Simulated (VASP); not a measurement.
TiC: energy against strain

TiC (rock salt, Fm-3m, 10.166 Å³/atom and stress up to 0.01 GPa in the relaxed cell, cube axes along x, y and z) under an equal strain ε along x and y, with z held. r2SCAN in VASP (plane waves, PAW), 600 eV, 18×18×18 Γ-centred mesh, Methfessel-Paxton smearing 0.10 eV; ions are relaxed, or left where forces stay under 0.02 eV/Å, within the symmetry of each cell.

Here s stands for strain and y for E less E0.

```
strain (%)  E less E0 (meV/atom)
----------  --------------------
-3.00                          ?
-1.50                      10.32
-1.00                       4.62
-0.50                       1.22
0.00                        0.00
0.50                        0.87
1.00                        3.75
1.50                        8.53
```

Problem. Using a parabola, estimate the missing y at s = -3.00 from the other rows, showing the fit.

Solution. Least squares gives y = -0.002 - 0.5329·s + 4.1895·s². Residuals (row less fit): 0.096, -0.100, -0.092, 0.002, 0.091, 0.095, -0.095; standard error 0.116 (degrees of freedom: 4). Twice the quadratic coefficient over the volume, 2 × 4.1895 meV × 10⁴ × 0.1602 / 10.166 Å³, is the elastic constants 2(C11 + C12) = about 1300 GPa. At the withheld row, y = -0.002 - 0.5329 × (-3.0) + 4.1895 × (-3.0)² = 39.302 meV/atom. The calculation gives 42.30 meV/atom, 2.998 meV/atom above the prediction (7.1 % of the range of y in the table). The row lies outside the fitted rows, so this is an extrapolation. From the scatter of the fitted rows alone, a prediction at this place has a standard error of 0.445 meV/atom, so the miss is 6.7 times that.

A polynomial of degree 3 through the 12 other runs of the series gives 42.23 there, so most of the miss is curvature that the fit leaves out. In a metal these values are sensitive to mesh and smearing; energies are taken to zero smearing, stresses follow the free energy. The runs aren't spin-polarised. Rows are the converged runs of the series near zero and its far end, less any whose ions stayed unrelaxed beside relaxed ones; series whose fitted rows scatter by over a few per cent of the range, as at a crossing or softening among them, aren't shown in this form. Most that stay on the fit to the last digits aren't either.
